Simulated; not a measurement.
Given:

End structure of the (110) surface of monoclinic ZrO2 in its 1x1 cell (cut with top plane 3 O, bottom plane 3 O), outermost plane spacing 0.16 Å in the ideal cut:

```yaml
crystal:
  lattice:
    - [5.37884, 0.00000, 0.00000]
    - [-0.87171, 7.32431, 0.00000]
    - [0.00000, 0.00000, 29.50000]
  atoms:
    - { symbol: O, position: [0.99288, 0.35694, 0.27856] }
    - { symbol: O, position: [0.46386, 0.34625, 0.28010] }
    - { symbol: O, position: [0.87671, 0.94363, 0.28304] }
    - { symbol: Zr, position: [0.27821, 0.57752, 0.29161] }
    - { symbol: Zr, position: [0.19019, 0.11711, 0.29554] }
    - { symbol: O, position: [0.35241, 0.86319, 0.28865] }
    - { symbol: O, position: [0.59248, 0.61883, 0.33054] }
    - { symbol: Zr, position: [0.74430, 0.37059, 0.33281] }
    - { symbol: Zr, position: [0.67046, 0.90123, 0.33781] }
    - { symbol: O, position: [0.07859, 0.56614, 0.34680] }
    - { symbol: O, position: [0.46868, 0.13047, 0.34881] }
    - { symbol: O, position: [0.97363, 0.14425, 0.35312] }
    - { symbol: O, position: [0.87646, 0.84280, 0.39951] }
    - { symbol: O, position: [0.37199, 0.83195, 0.40289] }
    - { symbol: O, position: [0.75650, 0.42408, 0.40496] }
    - { symbol: Zr, position: [0.18810, 0.07218, 0.41114] }
    - { symbol: Zr, position: [0.10088, 0.60115, 0.41741] }
    - { symbol: O, position: [0.24563, 0.35547, 0.42248] }
    - { symbol: O, position: [0.51394, 0.11049, 0.45278] }
    - { symbol: Zr, position: [0.64956, 0.86311, 0.45932] }
    - { symbol: Zr, position: [0.56936, 0.39030, 0.46517] }
    - { symbol: O, position: [0.00094, 0.03591, 0.47055] }
    - { symbol: O, position: [0.37722, 0.63006, 0.47466] }
    - { symbol: O, position: [0.87457, 0.62443, 0.47586] }
    - { symbol: O, position: [0.79341, 0.32685, 0.52414] }
    - { symbol: O, position: [0.29076, 0.32122, 0.52534] }
    - { symbol: O, position: [0.66704, 0.91537, 0.52945] }
    - { symbol: Zr, position: [0.09862, 0.56098, 0.53483] }
    - { symbol: Zr, position: [0.01842, 0.08817, 0.54068] }
    - { symbol: O, position: [0.15404, 0.84079, 0.54722] }
    - { symbol: O, position: [0.42235, 0.59581, 0.57752] }
    - { symbol: Zr, position: [0.56710, 0.35013, 0.58259] }
    - { symbol: Zr, position: [0.47988, 0.87910, 0.58886] }
    - { symbol: O, position: [0.91148, 0.52720, 0.59504] }
    - { symbol: O, position: [0.29599, 0.11933, 0.59711] }
    - { symbol: O, position: [0.79152, 0.10848, 0.60049] }
    - { symbol: O, position: [0.69435, 0.80703, 0.64688] }
    - { symbol: O, position: [0.19930, 0.82081, 0.65119] }
    - { symbol: O, position: [0.58939, 0.38514, 0.65320] }
    - { symbol: Zr, position: [0.99752, 0.05005, 0.66219] }
    - { symbol: Zr, position: [0.92368, 0.58069, 0.66719] }
    - { symbol: O, position: [0.07550, 0.33245, 0.66946] }
    - { symbol: O, position: [0.31557, 0.08809, 0.71135] }
    - { symbol: Zr, position: [0.47779, 0.83417, 0.70446] }
    - { symbol: Zr, position: [0.38977, 0.37376, 0.70839] }
    - { symbol: O, position: [0.79127, 0.00765, 0.71696] }
    - { symbol: O, position: [0.20411, 0.60503, 0.71990] }
    - { symbol: O, position: [0.67510, 0.59434, 0.72144] }
```

Slab: 48 atoms, O32Zr16, 13.2 Å thick at the start; k 5x4x1, smearing 0.025 eV, dipole-corrected; all atoms relaxed; symmetry of the start imposed; no spin, no spin-orbit, no U.

### Question
Predict the electron affinity (the ionisation potential less the bulk band gap) from the program with PBE.

### Answer
2.29 eV

### Question
What highest filled level below the top vacuum level does PBE give?

### Answer
5.91 eV

### Question
Estimate the surface energy (mean of both faces) that PBE returns for this input.

### Answer
1.18 J/m²

### Question
What gap of the slab on its k-mesh does PBE give?

### Answer
3.73 eV
